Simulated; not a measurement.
Cell of SnS2 on HfS2 (HfS2 octahedral (1T); SnS2 octahedral (1T); facing atoms over hollows or bridges; layers strained to one cell), with its geometry taken from a PBE+D3(BJ) run:

```yaml
crystal:
  lattice:
    - [3.61773, 0.00000, 0.00000]
    - [-1.80887, 3.13305, 0.00000]
    - [0.00000, 0.00000, 26.96000]
  atoms:
    - { symbol: S, position: [0.66667, 0.33333, 0.33531] }
    - { symbol: Hf, position: [0.00000, 0.00000, 0.38925] }
    - { symbol: S, position: [0.33333, 0.66667, 0.44315] }
    - { symbol: S, position: [0.00000, 0.00000, 0.55408] }
    - { symbol: Sn, position: [0.33333, 0.66667, 0.60963] }
    - { symbol: S, position: [0.66667, 0.33333, 0.66524] }
```

Calculation: PBE+D3(BJ) with spin-orbit coupling (plane waves to 420 eV, PAW).  Its k-point mesh 9×9×1, Fermi–Dirac width 0.01 eV. A dipole correction is on.

Q: Give the plane-averaged electrostatic potential energy of an electron along the normal (the smooth PAW potential), about its mean over the cell, from 5 Å under the lowest atom to 5 Å over the highest.

A: 
```
z (Å) | V (eV)
    4.072 | ############################## 3.70
    4.353 | ############################## 3.70
    4.493 | ############################## 3.70
    4.774 | ############################## 3.70
    4.915 | ############################## 3.70
    5.195 | ############################## 3.70
    5.336 | ############################## 3.70
    5.617 | ############################## 3.69
    5.757 | ############################## 3.69
    6.038 | ############################## 3.69
    6.178 | ############################## 3.69
    6.459 | ############################## 3.68
    6.600 | ############################## 3.68
    6.880 | ############################## 3.65
    7.021 | ############################## 3.63
    7.302 | ############################## 3.53
    7.442 | ############################# 3.44
    7.723 | ############################# 3.07
    7.863 | ############################ 2.72
    8.144 | ######################### 1.30
    8.285 | ####################### -0.12
    8.565 | ################ -4.06
    8.706 | ############# -5.61
    8.987 | ########## -7.35
    9.127 | ######### -7.88
    9.408 | ####### -8.51
    9.548 | ####### -8.52
    9.829 | ###### -9.17
    9.970 | #### -10.23
   10.250 | # -12.12
   10.391 |  -12.55
   10.672 |  -12.37
   10.812 | # -11.76
   11.093 | ##### -9.66
   11.233 | ####### -8.83
   11.514 | ####### -8.57
   11.655 | ######## -8.46
   11.935 | ######### -7.64
   12.076 | ########## -7.03
   12.357 | ############## -4.89
   12.497 | ################# -3.06
   12.778 | ######################## 0.67
   12.918 | ########################## 1.75
   13.199 | ############################ 2.77
   13.340 | ############################# 2.96
   13.620 | ############################ 2.88
   13.761 | ############################ 2.59
   14.042 | ######################### 1.22
   14.182 | ####################### -0.19
   14.463 | ############### -4.12
   14.603 | ############# -5.65
   14.884 | ########## -7.25
   15.025 | ######### -7.65
   15.305 | ######### -7.86
   15.446 | ######### -7.70
   15.727 | ########## -7.25
   15.867 | ########## -6.88
   16.148 | ############## -5.18
   16.288 | ############### -4.28
   16.569 | ############### -4.21
   16.710 | ############## -5.06
   16.990 | ########### -6.81
   17.131 | ########## -7.19
   17.412 | ######### -7.64
   17.552 | ######### -7.81
   17.833 | ######### -7.64
   17.973 | ########## -7.27
   18.254 | ############# -5.75
   18.395 | ############### -4.27
   18.675 | ###################### -0.32
   18.816 | ######################### 1.18
   19.097 | ############################ 2.70
   19.237 | ############################# 3.08
   19.518 | ############################# 3.49
   19.658 | ############################## 3.59
   19.939 | ############################## 3.69
   20.080 | ############################## 3.72
   20.360 | ############################## 3.75
   20.501 | ############################## 3.76
   20.782 | ############################## 3.76
   20.922 | ############################## 3.77
   21.203 | ############################## 3.77
   21.343 | ############################## 3.77
   21.624 | ############################## 3.77
   21.765 | ############################## 3.77
   22.045 | ############################## 3.77
   22.186 | ############################## 3.77
   22.467 | ############################## 3.77
   22.607 | ############################## 3.77
   22.888 | ############################## 3.77
```
